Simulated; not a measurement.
Defect migration in InPd (Pm-3m): In vacancy, neutral cell. The step: one In atom jumps into the vacancy from a nearby In site; the atom moves 3.00 Å along (-0.91, 0.00, 0.00) of the unit cell; the moving atom starts with neighbours 3 In at 3.31, In at 3.31; 4 Pd at 2.82, 4 Pd at 2.91 Å and ends with 4 In at 3.31; 4 Pd at 2.82, 4 Pd at 2.91 Å. DFT values are from the program (plane-wave PAW, 420 eV unless said) in a cell of 36 host sites, spin-restricted, static, with no finite-size correction. Forms of the defect that were not tried may lie lower. The start lies 0.30 eV above the lowest site run (PBE). For the PBE band: the saddle point's order was not checked, and it lies on a symmetry element of the cell, where a band can be held.

```csv
Level,Forward barrier (eV),Cost of the band or of the saddle's single point
"CHGNet universal potential (has no charge state), its own band",0.03,-
"PBE, a 2×2×3 k-point mesh shifted by half a step, band relaxed",0.51,very roughly 70 core-minutes
"PBE, a 3×3×4 k-point mesh shifted by half a step, same geometries",0.45,roughly 6 core-minutes
"r2SCAN at 500 eV, a 2×2×3 k-point mesh shifted by half a step, same geometries",[?],roughly 5 core-minutes
```

Task: Fill in the missing entries.

Result: 
- r2SCAN at 500 eV, a 2×2×3 k-point mesh shifted by half a step, same geometries, Forward barrier (eV): 0.43

The program is a quantum-chemistry and plane-wave code.
